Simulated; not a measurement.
## Response to strain in TiB2

Base system: TiB2 (space group P6/mmm, No. 191; a = 3.0324 Å, c = 3.2238 Å; relaxed with 0.1 eV smearing). Axes: x lies along a and z along c of the hexagonal cell.

Strains are applied to the cell and any free atomic positions relax.

Calculations: DFT with PBE, PAW potentials and a 420 eV plane-wave cutoff, without spin-orbit coupling.

Notes on the quantities. energy relative to the base: free energy F; pressure: mean of the normal stresses, compression positive.

```tsv
variant	energy relative to the base	volume per atom	pressure
base	0 meV/atom	8.56 Å³	0.0 GPa
tensor shear ε_xz = +0.57 %	+0.9 meV/atom	8.56 Å³	0.0 GPa
tensor shear ε_xz = +0.29 %	+0.2 meV/atom	8.56 Å³	0.0 GPa
tensor shear ε_xz = +1.71 %	[?]	8.56 Å³	0.4 GPa
tensor shear ε_xz = +0.86 %	[?]	8.56 Å³	0.1 GPa
tensor shear ε_xz = +1.43 %	[?]	8.56 Å³	0.3 GPa
tensor shear ε_xz = +1.14 %	[?]	8.56 Å³	0.2 GPa
tensor shear ε_xz = +2.00 %	+11 meV/atom	8.55 Å³	0.5 GPa
```

Task: What belongs in the blanks?

Result: 
- tensor shear ε_xz = +1.71 %, energy relative to the base: +8.1 meV/atom
- tensor shear ε_xz = +0.86 %, energy relative to the base: +2.0 meV/atom
- tensor shear ε_xz = +1.43 %, energy relative to the base: +5.6 meV/atom
- tensor shear ε_xz = +1.14 %, energy relative to the base: +3.6 meV/atom

Stability against distortions was not tested. The final runs are not spin-polarised.
